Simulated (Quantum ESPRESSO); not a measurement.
Input and output of a self-consistent single point for MnS (Fm-3m, 4 atoms in the cell) (Quantum ESPRESSO)

Method of the run: PBE, SSSP 1.1.2 efficiency (PBE) pseudopotentials (plane waves; Quantum ESPRESSO).

This input was run:

```fortran
&CONTROL
   calculation = 'scf'
   prefix = 'run'
   outdir = './work'
   pseudo_dir = './'
   tprnfor = .true.
   tstress = .true.
/
&SYSTEM
   ibrav = 0
   nat = 4
   ntyp = 3
   ecutwfc = 50
   ecutrho = 400
   occupations = 'smearing'
   smearing = 'fermi-dirac'
   degauss = 0.00147
   nspin = 2
   starting_magnetization(1) = 0.333
   starting_magnetization(2) = -0.333
/
&ELECTRONS
   conv_thr = 1e-10
   mixing_beta = 0.4
/
ATOMIC_SPECIES
Mn1   54.9380  mn_pbe_v1.5.uspp.F.UPF
Mn2   54.9380  mn_pbe_v1.5.uspp.F.UPF
S     32.0600  s_pbe_v1.4.uspp.F.UPF
ATOMIC_POSITIONS {crystal}
Mn1   0.0000000000    0.0000000000    0.0000000000
Mn2   0.5000000000    0.5000000000    0.5000000000
S     0.2500000000    0.2500000000    0.2500000000
S     0.7500000000    0.7500000000    0.7500000000
K_POINTS {automatic}
4 4 4  0 0 0
CELL_PARAMETERS {bohr}
   9.9136922224     4.9568461112     4.9568461112
   4.9568461112     9.9136922224     4.9568461112
   4.9568461112     4.9568461112     9.9136922224
```

Output, abridged:

```
     Message from routine setup:
     using ibrav=0 with symmetry is DISCOURAGED, use correct ibrav instead
     G-vector sticks info
     --------------------
     sticks:   dense  smooth     PW     G-vecs:    dense   smooth      PW
     Sum        2591    1295    397                65815    23235    3995

     bravais-lattice index     =            0
     lattice parameter (alat)  =      12.1417  a.u.
     unit-cell volume          =     487.1652 (a.u.)^3
     number of atoms/cell      =            4
     number of atomic types    =            3
     number of electrons       =        42.00
     number of Kohn-Sham states=           25
     kinetic-energy cutoff     =      50.0000  Ry
     charge density cutoff     =     400.0000  Ry
     scf convergence threshold =      1.0E-10
     mixing beta               =       0.4000
     number of iterations used =            8  plain     mixing
     Exchange-correlation=  SLA  PW   PBX  PBC
                           (   1   4   3   4   0   0   0)

     crystal axes: (cart. coord. in units of alat)
               a(1) = (   0.816497   0.408248   0.408248 )
               a(2) = (   0.408248   0.816497   0.408248 )
               a(3) = (   0.408248   0.408248   0.816497 )

     reciprocal axes: (cart. coord. in units 2 pi/alat)
               b(1) = (  1.837117 -0.612372 -0.612372 )
               b(2) = ( -0.612372  1.837117 -0.612372 )
               b(3) = ( -0.612372 -0.612372  1.837117 )

     ./mn_pbe_v1.5.uspp.F.UPF
     Pseudo is Ultrasoft + core correction, Zval = 15.0
     Using radial grid of  859 points,  6 beta functions with:
     Q(r) pseudized with  8 coefficients,  rinner =    0.950   0.950   0.950
                                                       0.950   0.950

     ./mn_pbe_v1.5.uspp.F.UPF
     Pseudo is Ultrasoft + core correction, Zval = 15.0
     Using radial grid of  859 points,  6 beta functions with:
   [... lines left out ...]

     Starting magnetic structure
     atomic species   magnetization
     Mn1             0.333
     Mn2            -0.333
     S               0.000

     12 Sym. Ops., with inversion, found

   Cartesian axes

     site n.     atom                  positions (alat units)
         1        Mn1    tau(   1) = (   0.0000000   0.0000000   0.0000000  )
         2        Mn2    tau(   2) = (   0.8164966   0.8164966   0.8164966  )
         3        S      tau(   3) = (   0.4082483   0.4082483   0.4082483  )
         4        S      tau(   4) = (   1.2247449   1.2247449   1.2247449  )

     number of k points=    13  Fermi-Dirac smearing, width (Ry)=  0.0015
                       cart. coord. in units 2pi/alat
        k(    1) = (   0.0000000   0.0000000   0.0000000), wk =   0.0156250
        k(    2) = (  -0.1530931  -0.1530931   0.4592793), wk =   0.0937500
        k(    3) = (   0.3061862   0.3061862  -0.9185587), wk =   0.0468750
   [... 10 lines left out ...]

     Dense  grid:    65815 G-vectors     FFT dimensions: (  80,  80,  80)

     Smooth grid:    23235 G-vectors     FFT dimensions: (  60,  60,  60)

     Initial potential from superposition of free atoms

     starting charge      40.9998, renormalised to      42.0000
     Self-consistent Calculation

     iteration #  1     ecut=    50.00 Ry     beta= 0.40
     Davidson diagonalization with overlap
     ethr =  1.00E-02,  avg # of iterations =  4.0

     total energy              =    -470.43904534 Ry
     estimated scf accuracy    <       1.03188221 Ry

     total magnetization       =     0.00 Bohr mag/cell
     absolute magnetization    =     9.16 Bohr mag/cell

     iteration #  2     ecut=    50.00 Ry     beta= 0.40
     Davidson diagonalization with overlap
     ethr =  2.46E-03,  avg # of iterations =  4.9

     total energy              =    -470.72584532 Ry
     estimated scf accuracy    <       0.18546599 Ry

     total magnetization       =     0.00 Bohr mag/cell
     absolute magnetization    =     8.81 Bohr mag/cell

     iteration #  3     ecut=    50.00 Ry     beta= 0.40
     Davidson diagonalization with overlap
     ethr =  4.42E-04,  avg # of iterations =  2.7

     negative rho (up, down):  7.198E-05 7.037E-05

     total energy              =    -470.76698584 Ry
   [... lines left out ...]
     absolute magnetization    =     9.00 Bohr mag/cell

   [... 11 blocks of this kind left out ...]

     iteration # 15     ecut=    50.00 Ry     beta= 0.40
     Davidson diagonalization with overlap
     ethr =  3.53E-12,  avg # of iterations =  7.0

     negative rho (up, down):  1.674E-04 1.674E-04

     total energy              =    -470.77162206 Ry
     estimated scf accuracy    <          1.2E-09 Ry

     total magnetization       =    -0.00 Bohr mag/cell
     absolute magnetization    =     9.00 Bohr mag/cell

     iteration # 16     ecut=    50.00 Ry     beta= 0.40
     Davidson diagonalization with overlap
     ethr =  2.96E-12,  avg # of iterations =  4.0

     negative rho (up, down):  1.674E-04 1.674E-04

     Magnetic moment per site  (integrated on atomic sphere of radius R)
     atom   1 (R=0.168)  charge= 13.2096  magn=  4.2041
     atom   2 (R=0.168)  charge= 13.2096  magn= -4.2041
     atom   3 (R=0.168)  charge=  4.7059  magn=  0.0000
     atom   4 (R=0.168)  charge=  4.7059  magn=  0.0000
     End of self-consistent calculation

 ------ SPIN UP ------------

          k = 0.0000 0.0000 0.0000 (  2917 PWs)   bands (ev):

   -71.9493 -67.1174 -40.6940 -40.6856 -40.6856 -35.9689 -35.9689 -35.9570
    -4.2987  -3.0356   3.3907   5.6590   5.6590   6.9064   6.9064   7.0835
     8.2515   8.2515   8.2570   8.3828   8.3828  10.9232  10.9232  11.0094
    12.0497

          k =-0.1531-0.1531 0.4593 (  2913 PWs)   bands (ev):

   -71.9491 -67.1173 -40.6937 -40.6883 -40.6863 -35.9727 -35.9699 -35.9564
    -3.7975  -2.9162   4.1185   5.2020   5.4380   5.7358   6.6211   6.6358
     7.0011   7.5994   7.7056   8.7173   8.8545  10.7071  11.1996  11.3296
    11.6240

   [... 11 blocks of this kind left out ...]

 ------ SPIN DOWN ----------

          k = 0.0000 0.0000 0.0000 (  2917 PWs)   bands (ev):

   -71.9493 -67.1174 -40.6941 -40.6857 -40.6857 -35.9689 -35.9689 -35.9569
    -4.2987  -3.0356   3.3907   5.6590   5.6590   6.9064   6.9064   7.0835
     8.2515   8.2515   8.2570   8.3828   8.3828  10.9233  10.9233  11.0094
    12.0497

          k =-0.1531-0.1531 0.4593 (  2913 PWs)   bands (ev):

   -71.9492 -67.1172 -40.6937 -40.6883 -40.6864 -35.9727 -35.9698 -35.9563
    -3.7975  -2.9162   4.1185   5.2020   5.4380   5.7358   6.6211   6.6358
     7.0010   7.5993   7.7056   8.7173   8.8545  10.7072  11.1996  11.3296
    11.6240

   [... 11 blocks of this kind left out ...]

     the Fermi energy is     9.9667 ev

!    total energy              =    -470.77162207 Ry
     estimated scf accuracy    <          6.9E-11 Ry
     smearing contrib. (-TS)   =      -0.00000000 Ry
     internal energy E=F+TS    =    -470.77162207 Ry

     The total energy is F=E-TS. E is the sum of the following terms:
     one-electron contribution =    -268.84067524 Ry
     hartree contribution      =     149.44628722 Ry
     xc contribution           =     -70.39192819 Ry
     ewald contribution        =    -280.98530585 Ry

     total magnetization       =    -0.00 Bohr mag/cell
     absolute magnetization    =     9.00 Bohr mag/cell

     convergence has been achieved in  16 iterations

     negative rho (up, down):  1.674E-04 1.674E-04

     Forces acting on atoms (cartesian axes, Ry/au):

     atom    1 type  1   force =     0.00000000   -0.00000000    0.00000000
     atom    2 type  2   force =     0.00000000    0.00000000    0.00000000
     atom    3 type  3   force =    -0.00000019   -0.00000019   -0.00000019
     atom    4 type  3   force =     0.00000019    0.00000019    0.00000019

     Total force =     0.000000     Total SCF correction =     0.000010
     SCF correction compared to forces is large: reduce conv_thr to get better values

     negative rho (up, down):  1.674E-04 1.674E-04
          total   stress  (Ry/bohr**3)                   (kbar)     P=      -43.71
  -0.00029715  -0.00002208  -0.00002208          -43.71       -3.25       -3.25
  -0.00002208  -0.00029715  -0.00002208           -3.25      -43.71       -3.25
  -0.00002208  -0.00002208  -0.00029715           -3.25       -3.25      -43.71

   JOB DONE.
```

The run converged in 16 iterations.

The starting cell has typed, rounded lattice constants, without a prior relaxation at this level. Its lattice was rescaled by up to half a per cent. The magnetic order is the one reached from the typed start; others were not searched systematically. With a pressure of about -4 GPa the cell is away from its equilibrium volume at this level.

Cost on one core of a shared machine: roughly 3 min.
